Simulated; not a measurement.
**GaN: response to strain**

Consider GaN in the wurtzite structure (space group P6_3mc, No. 186).

```
CELL_PARAMETERS angstrom
      3.18258     0.00000     0.00000
     -1.59129     2.75619     0.00000
      0.00000     0.00000     5.18543
ATOMIC_POSITIONS crystal
  Ga 0.33333 0.66667 0.00019
  Ga 0.66667 0.33333 0.50019
  N  0.33333 0.66667 0.37681
  N  0.66667 0.33333 0.87681
```

Strains are applied to the cell and any free atomic positions relax.

Level of theory: PBEsol/PAW, no SOC.

| isotropic strain (%) | band gap (eV) |
|---|---|
| -3 | 2.47 |
| -2.4 | 2.35 |
| -1.8 | ? |
| -1.2 | 2.11 |
| -0.6 | 1.99 |
| 0 | 1.88 |

**Question.** Fit E_g = E₀ + Dε (ε in %) to the rows shown and predict the withheld row.

**Answer.** Least squares on the printed values gives E₀ = 1.88 eV, D = -198 meV per % of strain (largest residual 0.00 eV); this predicts 2.23 eV, and the run gives 2.23 eV, in agreement.

No phonon test of stability was made.
